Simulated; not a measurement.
## IrO2, element substitutions

Take IrO2 in the rutile structure (space group P4_2/mnm, No. 136; a = 4.472 Å, c = 3.154 Å) as the base.

Each row replaces one element on all its sites; cell and atoms are relaxed.

Computed with PBEsol/PAW, scalar-relativistic without spin-orbit coupling, earlier PAW set.

| case | lattice parameter a | c/a ratio |
|---|---|---|
| base | 4.472 Å | 0.705 |
| O → Se | 5.598 Å | 0.697 |
| Ir → Os | 4.455 Å | 0.714 |
| O → Cl | 5.525 Å | 0.676 |

Stability against distortions was not tested. As relaxed here, IrSe2 is a hypothetical phase, not in the database extracts checked. For IrCl2 in this form, whether it has been made was not checked. No Hubbard U is applied, and correlation can decide whether such a compound is a metal. All final runs are without spin polarisation. IrSe2 and IrCl2 have a high density of states at the Fermi level and may be magnetic at this level.
